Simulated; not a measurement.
# A short convergence ladder for Sb (Im-3m, 1 atom in the cell)

```xyz
1
Lattice="-1.8620 1.8620 1.8620 1.8620 -1.8620 1.8620 1.8620 1.8620 -1.8620" Properties=species:S:1:pos:R:3 pbc="T T T"
Sb     0.0000     0.0000     0.0000
```

Base method: LDA (PW92), default PAW files made with PBE (plane waves).

Base settings: basis.ecutwfc = 30.9 Ry; kpoints.mp_grid.grid = 12 12 12; hamiltonian.xc = lda; hamiltonian.pseudopotentials = {kind: paw} (the program's default PAW files); scf.occupations.method = gaussian; scf.occupations.width = 0.0073 Ry.

The count of work is k-points × plane waves × bands × iterations; it is no time. 

**The size of a vacancy's supercell**

On Sb (Im-3m, 2 atoms in the cell), and larger cells.

Steps: 2 x 1 x 1 supercell, one Sb atom taken out, nothing relaxed; 2 x 2 x 1 supercell, one Sb atom taken out, nothing relaxed; and so on, with the mesh thinned in proportion.

Only quantities that move along the ladder and can be compared are tabulated.

```csv
atoms,unrelaxed vacancy energy (eV),count of work / last
2,0.812,0.10
4,0.664,0.15
8,0.766,0.18
12,0.702,1.2
18,0.685,1.9
27,0.674,1.0
```

Smallest size that holds the unrelaxed vacancy energy within 0.1 eV of the last step, with all finer ones: 4, at 0.15 of the last step's count of work; the step before is off by 0.14 eV. That the 4-atom cell lies so close is chance: along its unrepeated axis each vacancy is a nearest neighbour of its own images, so it is no isolated vacancy, and the 8-atom cell lies further off.

On the base run: this is body-centred cubic Sb, a high-pressure phase; at ambient pressure Sb is rhombohedral, and these vacancy energies are not those of that phase. The starting cell comes from a database of computed structures, without a prior relaxation at this level. Its lattice was rescaled by up to half a per cent.

Left out of this page: 1 run of the series stopped by limits of time or memory.

Keys are those of the program.
